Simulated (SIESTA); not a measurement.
A self-consistent single point of a (100) slab of Ge3N4 (cut from a parent of space group no. 176; 14 atoms in the cell) with SIESTA.

Method of the run: GGA revPBE, numerical atomic orbitals DZP, PseudoDojo PBE standard norm-conserving potentials (rewritten from UPF to PSML) (SIESTA).

The change in words: vacuum of 5 angstrom (first run: 12 Å). Reference geometry:
```xyz
14
Lattice="3.0527 0.0000 0.0000 0.0000 7.9704 0.0000 0.0000 0.0000 18.7821" Properties=species:S:1:pos:R:3 pbc="T T T"
Ge     2.2895     7.8081     9.4777
Ge     0.7632     2.6926    11.8601
Ge     0.7632     5.5080     7.8358
Ge     2.2895     1.0076     6.5297
Ge     2.2895     2.9502     9.0271
Ge     0.7632     7.5506    12.3107
N      2.2895     1.2652     8.3448
N      0.7632     5.2504     6.0207
N      2.2895     6.3496     8.3655
N      0.7632     0.1660     6.0000
N      0.7632     3.8251     8.5557
N      2.2895     6.6757    12.7821
N      2.2895     2.7259    10.8591
N      0.7632     7.7749    10.4787
```

Reference input (self-consistent single point, DFT, GGA revPBE, numerical atomic orbitals DZP, PseudoDojo PBE standard norm-conserving potentials (rewritten from UPF to PSML)): XC.functional = GGA; XC.authors = revPBE; potentials = PseudoDojo PBE standard; PAO.BasisSize = DZP; PAO.EnergyShift = 0.005 Ry; MeshCutoff = 300 Ry; kgrid.MonkhorstPack = 6 2 1; OccupationFunction = FD; ElectronicTemperature = 580.23 K; MaxSCFIterations = 150; SCF.Mixer.Method = Pulay; SCF.Mixer.Weight = 0.1. This run's input differs from it in these lines:

```diff
@@ -14,3 +14,3 @@
      0.000000000    7.970421000    0.000000000
-     0.000000000    0.000000000   18.782100000
+     0.000000000    0.000000000   11.782104000
 %endblock LatticeVectors
@@ -18,16 +18,16 @@
 %block AtomicCoordinatesAndAtomicSpecies
-     2.289513750    7.808143228    9.477691827  1
-     0.763171250    2.692647326   11.860107302  1
-     0.763171250    5.507959432    7.835798209  1
-     2.289513750    1.007620623    6.529690975  1
-     2.289513750    2.950211481    9.027109248  1
-     0.763171250    7.550579074   12.310708663  1
-     2.289513750    1.265184777    8.344793120  2
-     0.763171250    5.250395277    6.020696065  2
-     2.289513750    6.349556185    8.365490994  2
-     0.763171250    0.166023869    5.999998191  2
-     0.763171250    3.825084742    8.555697320  2
-     2.289513750    6.675705813   12.782101809  2
-     2.289513750    2.725923834   10.859096500  2
-     0.763171250    7.774866721   10.478702629  2
+     2.289513750    7.808143228    5.977697593  1
+     0.763171250    2.692647326    8.360109714  1
+     0.763171250    5.507959432    4.335802490  1
+     2.289513750    1.007620623    3.029697351  1
+     2.289513750    2.950211481    5.527114590  1
+     0.763171250    7.550579074    8.810716282  1
+     2.289513750    1.265184777    4.844789383  2
+     0.763171250    5.250395277    2.520698676  2
+     2.289513750    6.349556185    4.865490539  2
+     0.763171250    0.166023869    2.499997519  2
+     0.763171250    3.825084742    5.055700826  2
+     2.289513750    6.675705813    9.282106481  2
+     2.289513750    2.725923834    7.359102158  2
+     0.763171250    7.774866721    6.978705149  2
 %endblock AtomicCoordinatesAndAtomicSpecies
```

Output (repeated stretches shortened):

```
        iscf     Eharris(eV)        E_KS(eV)     FreeEng(eV)     dDmax    Ef(eV) dHmax(eV)
   scf:    1   -16683.132023   -16791.827925   -16791.893030  1.564417 -6.726357 20.423426
   scf:    2   -16818.863702   -16817.640747   -16817.677700  0.806319 -5.321826  9.715581
   scf:    3   -16829.163258   -16823.922768   -16823.950621  0.146289 -5.716372  6.061844
   scf:    4   -16808.064312   -16823.086541   -16823.180448  0.496047 -5.897785 15.210429
   scf:    5   -16771.906564   -16801.298698   -16801.364464  0.575129 -5.841946 29.089104
   [... 26 lines left out ...]
   scf:   32   -16830.943881   -16830.943897   -16831.003699  0.000130 -5.683380  0.000663
   scf:   33   -16830.943906   -16830.943902   -16831.003699  0.000026 -5.683357  0.000182
   scf:   34   -16830.943901   -16830.943901   -16831.003699  0.000015 -5.683337  0.000064
   scf:   35   -16830.943901   -16830.943901   -16831.003699  0.000006 -5.683330  0.000027
SCF Convergence by DM+H criterion
max |DM_out - DM_in|         :     0.0000064066
max |H_out - H_in|      (eV) :     0.0000266980
SCF cycle converged after 35 iterations

Using DM_out to compute the final energy and forces

siesta: E_KS(eV) =           -16830.9439

siesta: E_KS - E_eggbox =    -16830.9439

siesta: Atomic forces (eV/Ang):
     1   -0.000000   -0.200561    0.002119
     2   -0.000000   -0.705527    3.322739
     3   -0.000000    0.632937   -0.804132
     4   -0.000000   -1.773583   -0.873553
     5   -0.000000    0.008343   -0.225279
     6    0.000000   -1.428423    1.229380
     7   -0.000000    1.008486    0.347978
     8   -0.000000   -0.133380   -1.536662
     9   -0.000000    0.512999    0.656573
    10   -0.000000    0.493378   -1.036345
    11   -0.000000   -0.198334   -0.006249
   [... lines left out ...]
siesta: FreeEng =    -16831.003699
siesta: Cell volume =        286.672548 Ang**3
siesta:          94.45599142         48.31665221  kBar
   [... lines left out ...]
     3     1.040903   12.959097  Ge
     4     0.829636   13.170364  Ge
     5     1.223224   12.776776  Ge
     6     0.843386   13.156614  Ge
     7    -0.834628    5.834628  N
     8    -0.246878    5.246878  N
     9    -0.879031    5.879031  N
    10    -0.542079    5.542079  N
    11    -0.866303    5.866303  N
    12    -0.597792    5.597792  N
    13    -0.847503    5.847503  N
    14    -0.844102    5.844102  N
 Total    -0.000000
```

The run converged in 35 iterations. Against the reference run the free energy stays essentially unchanged (within 1 meV/atom), the largest force goes from 3.382 to 3.397 eV/Å and the gap on the mesh goes from 0.063 to 0.059 eV.

The starting cell comes from a database of computed structures (which also holds hypothetical and non-ambient phases and stackings), without a prior relaxation at this level. The slab is cut from that crystal, and its faces are unrelaxed. Its lattice was rescaled in the plane by a random factor within 2.5 % of one. Spin polarisation is off, though cut faces can carry moments; a gap of a slab can lie between surface states. The two faces of this cut differ, and no dipole correction was used. Values carry the incompleteness of an atom-centred basis. Forces in this geometry exceed 1 eV/Å.

Cost on one core of a shared machine: roughly 90 s.
